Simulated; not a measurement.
A geometry from early in the relaxation of F on the 1x1 (101) surface of anatase TiO2 (cut with top plane O), one in a 1x1 cell, started at the site 'bridge O-O (span 2.8 Å)'.

Host crystal: anatase TiO2, with a band gap (PBE, scalar-relativistic without spin-orbit coupling).

```
CELL_PARAMETERS angstrom
      3.79876     0.00000     0.00000
      1.89938     5.20899     0.00000
      0.00000     0.00000    28.50000
ATOMIC_POSITIONS crystal
  O  0.28177 0.43645 0.33526
  Ti 0.12857 0.74287 0.36727
  O  0.57796 0.84409 0.35911
  O  0.93655 0.12690 0.38395
  Ti 0.39781 0.20438 0.38398
  O  0.22206 0.55589 0.41952
  O  0.43854 0.12291 0.45736
  Ti 0.27041 0.45918 0.48977
  O  0.73016 0.53968 0.49123
  O  0.08491 0.83018 0.50877
  Ti 0.54466 0.91067 0.51023
  O  0.37653 0.24694 0.54264
  O  0.59302 0.81396 0.58048
  Ti 0.41727 0.16547 0.61602
  O  0.87852 0.24295 0.61605
  O  0.23712 0.52576 0.64089
  Ti 0.68651 0.62698 0.63273
  O  0.53330 0.93340 0.66474
  F  0.38521 0.72958 0.70053
```

Slab: 19 atoms, 9.4 Å thick at the start under the adsorbate (thin: gaps and levels are the slab's own); k 6x4x1, smearing 0.01 eV, dipole-corrected; one frame; no symmetry held; spin-polarised, no spin-orbit, no U, no dispersion correction.

Q: Which of the free atoms feel forces over three tenths of the largest in PBE, and what are they? Held atoms (counted from 1): 1, 2, 3, 4, 5, 6, 7.

A: 

| atom | Fx (eV/Å) | Fy | Fz |
|---|---|---|---|
| O18 | 1.66 | 2.42 | -0.55 |
| O16 | -1.00 | -0.96 | -1.68 |
| F19 | -0.21 | -0.95 | 1.89 |
| Ti17 | -0.18 | -1.67 | 0.91 |
| Ti14 | -0.25 | 1.12 | -0.60 |
